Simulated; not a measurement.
The reference is PtS₂ in the CdI2 type structure (space group P-3m1, No. 164; a = 3.5836 Å, c = 4.6568 Å; layered, stacked along the Cartesian z axis).

Computed with PBE-D3(BJ) (plane waves to 420 eV, PAW, no spin-orbit coupling).

One thing is altered: an isotropic linear strain of −1.00 %; the atoms relax in the strained cell.

Estimate the effect on the energy relative to the base and largest internal atomic displacement.

The energy rises by 4.2 meV/atom; the largest internal atomic displacement amounts to 0.027 Å.

Whether these cells are dynamically stable was not tested. All final runs are without spin polarisation.

The program is an electronic-structure code.
